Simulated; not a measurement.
**Alloy series in Se**

Start from Se (space group P3_121, No. 152; made of chains).

```
CELL_PARAMETERS angstrom
      4.53455     0.00000     0.00000
     -2.26727     3.92703     0.00000
      0.00000     0.00000     5.04146
ATOMIC_POSITIONS crystal
  Se 0.21814 0.00000 0.83333
  Se 0.00000 0.21814 0.16667
  Se 0.78186 0.78186 0.50000
```

The other end (x = 1) is Te (space group P3_121, No. 152; made of chains): 35.12 Å³/atom, gap 0.23 eV.

Te replaces a fraction x of Se; each row is one arrangement (x, atoms in the cell, starting space group or random), fully relaxed.

All numbers come from an electronic-structure code, PBE, PAW, cutoff 420 eV, without spin-orbit coupling.

```
Te fraction x        volume per atom (Å³/atom)
-------------------  -------------------------
0                                       29.925
0.5 (P1, 6 atoms)                            ?
0.667 (P2, 6 atoms)                     32.987
0.667 (P1, 6 atoms)                     32.842
1                                       35.123
```

Q: Fit V(x) = (1 − x) V(0) + x V(1) − b x(1 − x) with the ends held (b = 0 is Vegard's rule) to the rows shown and predict the withheld row.

A: Least squares on the printed values gives b = 2.15 Å³/atom, against 32.524 Å³/atom from the straight line alone (largest residual 0.073 Å³/atom); this predicts 31.986 Å³/atom, and the run gives 31.340 Å³/atom, 0.646 lower.

Each cell is one ordered arrangement of few atoms, which overstates ordering effects compared with a random alloy. With Te present, leaving out spin-orbit coupling can change the band edges. Stability against distortions was not tested. No dispersion term is included, though the crystal is made of layers, chains or molecules, so its spacings can come out too wide. The zero or small gap of Te and Te2Se can change with the level of theory.
